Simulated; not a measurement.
TlBr, pressure series

Consider TlBr in the CsCl type structure (space group Pm-3m, No. 221; a = 3.915 Å).

Cell and atoms are relaxed at each pressure.

Level of theory: DFT with PBEsol, PAW potentials and a 420 eV plane-wave cutoff, no spin-orbit coupling.

Notes on the quantities. enthalpy: H = E + PV relative to the base's energy.

```tsv
change	band gap	hole mass	density	electron mass	enthalpy
base	1.59 eV	0.20 mₑ along k, 0.43 mₑ across (at X)	7.87 g/cm³	0.14 mₑ along k, 0.20 mₑ across (at X)	–
pressure −2 GPa	1.85 eV	0.28 mₑ along k, 0.50 mₑ across (at X)	7.16 g/cm³	0.17 mₑ along k, 0.23 mₑ across (at X)	-0.39 eV/atom
pressure −1 GPa	1.71 eV	0.23 mₑ along k, 0.46 mₑ across (at X)	7.55 g/cm³	0.15 mₑ along k, 0.21 mₑ across (at X)	-0.19 eV/atom
pressure 0.9 GPa	1.49 eV	0.18 mₑ along k, 0.41 mₑ across (at X)	8.12 g/cm³	0.13 mₑ along k, 0.20 mₑ across (at X)	+0.17 eV/atom
pressure 2.1 GPa	1.38 eV	0.15 mₑ along k, 0.39 mₑ across (at X)	8.41 g/cm³	0.11 mₑ along k, 0.19 mₑ across (at X)	+0.38 eV/atom
pressure 4.5 GPa	1.16 eV	0.12 mₑ along k, 0.35 mₑ across (at X)	8.89 g/cm³	0.19, 0.29, 0.29 mₑ (at R)	+0.79 eV/atom
pressure 9 GPa	0.66 eV	0.084 mₑ along k, 0.31 mₑ across (at X)	9.60 g/cm³	0.17, 0.27, 0.27 mₑ (at R)	+1.50 eV/atom
pressure 22.5 GPa	zero	–	11.10 g/cm³	–	+3.42 eV/atom
pressure 30 GPa	zero	–	11.76 g/cm³	–	+4.39 eV/atom
```

A case with no gap was solved on a k-mesh chosen for an insulator, which is coarse for it. With Tl present, leaving out spin-orbit coupling can change the band edges. Load acts through the strain it causes; cell and atoms are relaxed under it. Effective masses come from finite differences of ±0.01 Å⁻¹. Along k means along the line from Γ to the band edge. No phonon test of stability was made. No other phases were tried under pressure. All final runs are without spin polarisation. A zero or small gap of TlBr under pressure 22.5 GPa and TlBr under pressure 30 GPa can be the functional's error rather than a property of the material.
